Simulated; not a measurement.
The parent structure is PbF₂ in the fluorite structure (space group Fm-3m, No. 225).

```xyz
3
Lattice="0.0000 3.0004 3.0004 3.0004 0.0000 3.0004 3.0004 3.0004 0.0000" Properties=species:S:1:pos:R:3 pbc="T T T"
Pb     0.0000     0.0000     0.0000
F      1.5002     1.5002     1.5002
F      4.5006     4.5006     4.5006
```

Computed with PBE, without spin-orbit coupling.

One change was made to it. Results:

The density falls by 1.41 g/cm³ (7.54 g/cm³ → 6.13 g/cm³); the band gap becomes zero (base: 4.42 eV).

Task: Which change produced these results?
A) Pb → Pd
B) Pb → Si
C) Pb → Se

Result: A, Pb → Pd. For comparison, the density in the other runs: Pb → Si gives 2.73 g/cm³; Pb → Se gives 4.39 g/cm³.

Other magnetic orders, which the real material may have, were not ruled out. Spin-orbit coupling, missing from the scalar runs, can matter with Pb. Whether these cells are dynamically stable was not tested. As relaxed here, PdF2, SiF2 and SeF2 are hypothetical phases, not in the database extracts checked. No Hubbard U is applied, and correlation can decide whether such a compound is a metal. Spin-polarised in the final run: PdF2; the other runs are not.
